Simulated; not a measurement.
HCl on the (110) surface of silicon (H on every dangling bond; a constructed slab, bottom: 2 Si), one in a cell of 42 Å², energies for each. Energies are against HCl(g), without zero-point or thermal terms; each row is named by its start (#2, #3: further inequivalent places of a kind).

These are PBE with D3(BJ) dispersion (plane waves to 420 eV, PAW) values and carry that method's errors.

Slab: 34 atoms, 12.1 Å thick at the start with caps and adatoms under the adsorbate (thin: gaps and levels are the slab's own); k 3x4x1, smearing 0.01 eV, dipole-corrected; 16 atoms held, the rest relaxed; each run with such symmetry as its start has; no spin, no spin-orbit, no U.

A negative adsorption energy means that the adsorbate is more stable on the surface than in its reference. Starts that drift may end in the same place. Heights count from the host atoms within 0.3 Å of the top one.

```tsv
starting site	E_ads (eV)	height (Å)	nearest host atom (Å)	bonded to	change of the vacuum step (eV)	lateral drift (Å)
top H	-0.17	2.35	H 3.04	none within bonding distance	0.79	1.8
hollow H-H-H	-0.17	2.36	H 3.05	none within bonding distance	0.79	0.2
hollow H-H-H #2	-0.17	2.36	H 3.04	none within bonding distance	0.80	1.0
```
